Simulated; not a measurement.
Terminations of the (111) surface of fcc Au, measured from the surface 'clean 1x1'. Atoms come from or go to: Au: fcc Au, Co: hcp Co, ferromagnetic, Hf: hcp Hf, In: tetragonal indium, Nb: bcc Nb, Ni: fcc Ni, ferromagnetic, Pd: fcc Pd, Si: silicon, Ti: hcp Ti, Zn: hcp Zn, Zr: hcp Zr. ΔE is the energy of forming the row's surface from that one (negative: more stable at these reservoirs); the vacuum level's shift is aligned on the shared bottom. No zero-point or thermal terms. These are constructed structures in small cells; real faces may alloy, dewet or reconstruct in larger ones, and not all known structures of the face are among them. Slabs of about 12 Å with all that they carry, Fermi-Dirac smearing of 0.1 eV. Bottom of the slabs: a bare face, its two planes held. Relaxed from the named starts with such symmetry as they have, on meshes of like density; energies extrapolated to zero smearing; no spin-orbit coupling, no U. Spin-polarised runs, if any, are marked in brackets, and their order is one that fits the cell; the others ran without spin. A dash marks a value that is undefined for that row (no clear gap, or no work function of a gapped slab) or was not read reliably on its mesh.

Level of theory: PBE (plane waves to 420 eV, PAW).

```csv
surface,atoms added per 1x1,ΔE per 1x1 (eV),shift of the vacuum level (eV),work function (eV)
"a layer of Co in place of the third plane [spin, 1.9 μB a cell]","-1 Au, +1 Co",?,-0.09,5.10
"(√3x√3)R30° surface alloy, Zn on one Au site of the top plane","-0.333 Au, +0.333 Zn",?,-0.21,4.97
a layer of In in place of the second plane,"-1 Au, +1 In",?,-0.02,5.16
"a pseudomorphic layer of Ni in the host's stacking [spin, 0.7 μB a cell]",+1 Ni,1.04,-0.43,4.75
a pseudomorphic layer of Hf in the other hollow,+1 Hf,0.48,-0.78,4.38
a pseudomorphic layer of Ti in the host's stacking,+1 Ti,0.40,-0.91,4.25
"(√3x√3)R30° surface alloy, Ti on one Au site of the top plane","-0.333 Au, +0.333 Ti",?,-0.22,4.94
"a pseudomorphic layer of Ni in the other hollow [spin, 0.7 μB a cell]",+1 Ni,?,-0.44,4.74
a pseudomorphic layer of Pd in the other hollow,+1 Pd,0.27,-0.02,5.15
a layer of Zr in place of the third plane,"-1 Au, +1 Zr",-0.76,-0.25,4.94
"(√3x√3)R30° layer of Si, one a cell, on the site that continues the host's stacking",+0.333 Si,0.15,-0.44,4.74
a pseudomorphic layer of Nb in the host's stacking,+1 Nb,0.85,-0.20,4.97
```

### Question
What belongs in the gaps?

### Answer

- a layer of Co in place of the third plane [spin, 1.9 μB a cell], ΔE per 1x1 (eV): 0.66
- (√3x√3)R30° surface alloy, Zn on one Au site of the top plane, ΔE per 1x1 (eV): -0.11
- a layer of In in place of the second plane, ΔE per 1x1 (eV): 0.07
- (√3x√3)R30° surface alloy, Ti on one Au site of the top plane, ΔE per 1x1 (eV): -0.17
- a pseudomorphic layer of Ni in the other hollow [spin, 0.7 μB a cell], ΔE per 1x1 (eV): 1.07
